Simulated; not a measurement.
Start of a relaxation of Ir-slab on MoS2 (a run towards one local minimum of the spacing) (MoS2 trigonal-prismatic (1H); with S of the lower layer towards Ir of the upper; layers strained to one cell):

```
CELL_PARAMETERS angstrom
      8.34465     0.00000     0.00000
     -4.17233     7.22668     0.00000
      0.00000     0.00000    30.67100
ATOMIC_POSITIONS crystal
  S  0.23810 0.04762 0.29344
  S  0.38095 0.47619 0.29344
  S  0.52381 0.90476 0.29344
  S  0.66667 0.33333 0.29344
  S  0.80952 0.76190 0.29344
  S  0.95238 0.19048 0.29344
  S  0.09524 0.61905 0.29344
  Mo 0.19048 0.23810 0.34430
  Mo 0.33333 0.66667 0.34430
  Mo 0.47619 0.09524 0.34430
  Mo 0.61905 0.52381 0.34430
  Mo 0.76191 0.95238 0.34430
  Mo 0.90476 0.38095 0.34430
  Mo 0.04762 0.80952 0.34430
  S  0.23810 0.04762 0.39516
  S  0.38095 0.47619 0.39516
  S  0.52381 0.90476 0.39516
  S  0.66667 0.33333 0.39516
  S  0.80952 0.76190 0.39516
  S  0.95238 0.19048 0.39516
  S  0.09524 0.61905 0.39516
  Ir 0.00000 0.00000 0.48971
  Ir 0.00000 0.33333 0.48971
  Ir 0.00000 0.66667 0.48971
  Ir 0.33333 0.00000 0.48971
  Ir 0.33333 0.33333 0.48971
  Ir 0.33333 0.66667 0.48971
  Ir 0.66667 0.00000 0.48971
  Ir 0.66667 0.33333 0.48971
  Ir 0.66667 0.66667 0.48971
  Ir 0.88889 0.77778 0.56200
  Ir 0.88889 0.11111 0.56200
  Ir 0.88889 0.44444 0.56200
  Ir 0.22222 0.77778 0.56200
  Ir 0.22222 0.11111 0.56200
  Ir 0.22222 0.44444 0.56200
  Ir 0.55556 0.77778 0.56200
  Ir 0.55556 0.11111 0.56200
  Ir 0.55556 0.44444 0.56200
  Ir 0.77778 0.88889 0.63428
  Ir 0.77778 0.22222 0.63428
  Ir 0.77778 0.55556 0.63428
  Ir 0.11111 0.88889 0.63428
  Ir 0.11111 0.22222 0.63428
  Ir 0.11111 0.55556 0.63428
  Ir 0.44444 0.88889 0.63428
  Ir 0.44444 0.22222 0.63428
  Ir 0.44444 0.55556 0.63428
  Ir 0.00000 0.00000 0.70657
  Ir 0.00000 0.33333 0.70657
  Ir 0.00000 0.66667 0.70657
  Ir 0.33333 0.00000 0.70657
  Ir 0.33333 0.33333 0.70657
  Ir 0.33333 0.66667 0.70657
  Ir 0.66667 0.00000 0.70657
  Ir 0.66667 0.33333 0.70657
  Ir 0.66667 0.66667 0.70657
```

Calculation: PBE+D3(BJ) (plane waves to 420 eV, PAW). Spin–orbit coupling is left out; the runs are not spin-polarised. Its k-point mesh 5×5×1, Fermi–Dirac width 0.05 eV. A dipole correction is on.

Held fixed: the whole cell; x and y of atoms 40, 41, 42, 43, 44, 45, 46, 47, 48, 49, 50, 51, 52, 53, 54, 55, 56, 57 are held; free forces relaxed under 0.02 eV/Å.

Task: What does it relax into, and how much energy is released?

Result: The energy falls by 2.828 eV, and the end has space group P3, which the start had and the run cannot lower; the largest move of an atom within the cell is 0.524 Å (Mo9).

```
CELL_PARAMETERS angstrom
      8.34465     0.00000     0.00000
     -4.17233     7.22668     0.00000
      0.00000     0.00000    30.67100
ATOMIC_POSITIONS crystal
  S  0.23844 0.04563 0.30692
  S  0.37584 0.47772 0.30815
  S  0.52228 0.89813 0.30815
  S  0.66667 0.33333 0.30630
  S  0.80718 0.76156 0.30692
  S  0.95437 0.19282 0.30692
  S  0.10187 0.62416 0.30815
  Mo 0.19074 0.23531 0.35813
  Mo 0.33333 0.66667 0.36138
  Mo 0.47920 0.09403 0.35753
  Mo 0.61483 0.52080 0.35753
  Mo 0.76469 0.95543 0.35813
  Mo 0.90597 0.38517 0.35753
  Mo 0.04457 0.80926 0.35813
  S  0.24189 0.04036 0.41004
  S  0.37784 0.46039 0.41083
  S  0.53961 0.91746 0.41083
  S  0.66667 0.33333 0.40822
  S  0.79847 0.75811 0.41004
  S  0.95964 0.20153 0.41004
  S  0.08254 0.62216 0.41083
  Ir 0.00000 0.00000 0.48570
  Ir 0.99387 0.31686 0.48282
  Ir 0.00722 0.65916 0.48330
  Ir 0.32299 0.00613 0.48282
  Ir 0.34084 0.34806 0.48330
  Ir 0.33333 0.66667 0.48589
  Ir 0.65194 0.99278 0.48330
  Ir 0.66667 0.33333 0.48156
  Ir 0.68314 0.67701 0.48282
  Ir 0.89498 0.77619 0.55472
  Ir 0.88121 0.10502 0.55472
  Ir 0.88801 0.43986 0.55445
  Ir 0.22535 0.78127 0.55492
  Ir 0.22381 0.11879 0.55472
  Ir 0.21873 0.44408 0.55492
  Ir 0.55592 0.77465 0.55492
  Ir 0.55186 0.11199 0.55445
  Ir 0.56014 0.44814 0.55445
  Ir 0.77778 0.88889 0.62528
  Ir 0.77778 0.22222 0.62532
  Ir 0.77778 0.55556 0.62532
  Ir 0.11111 0.88889 0.62528
  Ir 0.11111 0.22222 0.62528
  Ir 0.11111 0.55556 0.62537
  Ir 0.44444 0.88889 0.62537
  Ir 0.44444 0.22222 0.62532
  Ir 0.44444 0.55556 0.62537
  Ir 0.00000 0.00000 0.69597
  Ir 0.00000 0.33333 0.69554
  Ir 0.00000 0.66667 0.69565
  Ir 0.33333 0.00000 0.69554
  Ir 0.33333 0.33333 0.69565
  Ir 0.33333 0.66667 0.69565
  Ir 0.66667 0.00000 0.69565
  Ir 0.66667 0.33333 0.69570
  Ir 0.66667 0.66667 0.69554
```
